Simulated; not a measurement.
Electronic density of states of amorphous C150, density 2.37 g/cm³, on a 2×2×2 Γ-centred mesh with a Gaussian width of 0.1 eV; energies count from the Fermi level. Cell and mesh are small, so fine structure isn't converged. Level of theory: PBE-D3(BJ), scalar-relativistic without spin-orbit coupling (plane waves to 420 eV, PAW). Sampling: a 2×2×2 Γ-centred mesh; Fermi-Dirac width 0.05 eV; no spin polarisation. The levels at the Fermi energy are partly filled. A closed spacing in one fast-quenched cell at PBE doesn't show the material to be a metal.

It comes from a melt-quench run on a machine-learned potential (CHGNet), relaxed afterwards by DFT. The hot cell started wider than the set density and was brought back towards it in steps. It is the lowest in DFT energy of 4 quenches. It is a model cell: composition and starting density were chosen by hand, and all elements were melted together. The geometry includes D3(BJ) dispersion. A short ab initio anneal came between quench and relaxation. Its density started from a set value of 2.65 and ended at 2.37 g/cm³. Cooling (nominally 820 K/ps over its main leg) ran many orders faster than in experiment, which tends to leave more defects and strain. One small periodic cell is one sample of the glass; other quenches scatter about these values. Volume and shape were free in the relaxation. On a 2×2×2 Γ-centred mesh force components of up to 0.14 eV/Å stay, since the relaxation ran on one k-point at (1/4, 1/4, 1/4).

| E - EF (eV) | states/(eV atom) |
|---|---|
| -12.00 | 0.18 |
| -11.90 | 0.16 |
| -11.80 | 0.16 |
| -11.70 | 0.15 |
| -11.60 | 0.18 |
| -11.50 | 0.19 |
| -11.40 | 0.17 |
| -11.30 | 0.17 |
| -11.20 | 0.17 |
| -11.10 | 0.14 |
| -11.00 | 0.17 |
| -10.90 | 0.20 |
| -10.80 | 0.17 |
| -10.70 | 0.19 |
| -10.60 | 0.20 |
| -10.50 | 0.18 |
| -10.40 | 0.19 |
| -10.30 | 0.18 |
| -10.20 | 0.17 |
| -10.10 | 0.19 |
| -10.00 | 0.18 |
| -9.90 | 0.19 |
| -9.80 | 0.21 |
| -9.70 | 0.20 |
| -9.60 | 0.21 |
| -9.50 | 0.20 |
| -9.40 | 0.21 |
| -9.30 | 0.23 |
| -9.20 | 0.23 |
| -9.10 | 0.24 |
| -9.00 | 0.24 |
| -8.90 | 0.23 |
| -8.80 | 0.23 |
| -8.70 | 0.24 |
| -8.60 | 0.26 |
| -8.50 | 0.26 |
| -8.40 | 0.27 |
| -8.30 | 0.29 |
| -8.20 | 0.30 |
| -8.10 | 0.28 |
| -8.00 | 0.27 |
| -7.90 | 0.27 |
| -7.80 | 0.29 |
| -7.70 | 0.28 |
| -7.60 | 0.29 |
| -7.50 | 0.31 |
| -7.40 | 0.32 |
| -7.30 | 0.32 |
| -7.20 | 0.31 |
| -7.10 | 0.29 |
| -7.00 | 0.30 |
| -6.90 | 0.32 |
| -6.80 | 0.34 |
| -6.70 | 0.36 |
| -6.60 | 0.36 |
| -6.50 | 0.34 |
| -6.40 | 0.32 |
| -6.30 | 0.31 |
| -6.20 | 0.34 |
| -6.10 | 0.36 |
| -6.00 | 0.34 |
| -5.90 | 0.32 |
| -5.80 | 0.34 |
| -5.70 | 0.32 |
| -5.60 | 0.29 |
| -5.50 | 0.31 |
| -5.40 | 0.32 |
| -5.30 | 0.30 |
| -5.20 | 0.31 |
| -5.10 | 0.31 |
| -5.00 | 0.32 |
| -4.90 | 0.32 |
| -4.80 | 0.30 |
| -4.70 | 0.30 |
| -4.60 | 0.31 |
| -4.50 | 0.31 |
| -4.40 | 0.30 |
| -4.30 | 0.29 |
| -4.20 | 0.29 |
| -4.10 | 0.27 |
| -4.00 | 0.25 |
| -3.90 | 0.25 |
| -3.80 | 0.26 |
| -3.70 | 0.25 |
| -3.60 | 0.22 |
| -3.50 | 0.22 |
| -3.40 | 0.23 |
| -3.30 | 0.22 |
| -3.20 | 0.20 |
| -3.10 | 0.22 |
| -3.00 | 0.21 |
| -2.90 | 0.19 |
| -2.80 | 0.20 |
| -2.70 | 0.19 |
| -2.60 | 0.18 |
| -2.50 | 0.19 |
| -2.40 | 0.20 |
| -2.30 | 0.21 |
| -2.20 | 0.21 |
| -2.10 | 0.19 |
| -2.00 | 0.19 |
| -1.90 | 0.21 |
| -1.80 | 0.21 |
| -1.70 | 0.21 |
| -1.60 | 0.19 |
| -1.50 | 0.19 |
| -1.40 | 0.20 |
| -1.30 | 0.20 |
| -1.20 | 0.18 |
| -1.10 | 0.17 |
| -1.00 | 0.17 |
| -0.90 | 0.17 |
| -0.80 | 0.14 |
| -0.70 | 0.09 |
| -0.60 | 0.07 |
| -0.50 | 0.08 |
| -0.40 | 0.12 |
| -0.30 | 0.14 |
| -0.20 | 0.13 |
| -0.10 | 0.14 |
| 0.00 | 0.12 |
| 0.10 | 0.12 |
| 0.20 | 0.13 |
| 0.30 | 0.13 |
| 0.40 | 0.14 |
| 0.50 | 0.13 |
| 0.60 | 0.10 |
| 0.70 | 0.09 |
| 0.80 | 0.12 |
| 0.90 | 0.15 |
| 1.00 | 0.16 |
| 1.10 | 0.14 |
| 1.20 | 0.15 |
| 1.30 | 0.16 |
| 1.40 | 0.16 |
| 1.50 | 0.15 |
| 1.60 | 0.14 |
| 1.70 | 0.15 |
| 1.80 | 0.16 |
| 1.90 | 0.17 |
| 2.00 | 0.18 |
| 2.10 | 0.16 |
| 2.20 | 0.14 |
| 2.30 | 0.14 |
| 2.40 | 0.16 |
| 2.50 | 0.17 |
| 2.60 | 0.18 |
| 2.70 | 0.18 |
| 2.80 | 0.19 |
| 2.90 | 0.19 |
| 3.00 | 0.17 |
| 3.10 | 0.16 |
| 3.20 | 0.18 |
| 3.30 | 0.20 |
| 3.40 | 0.19 |
| 3.50 | 0.18 |
| 3.60 | 0.17 |
| 3.70 | 0.16 |
| 3.80 | 0.15 |
| 3.90 | 0.15 |
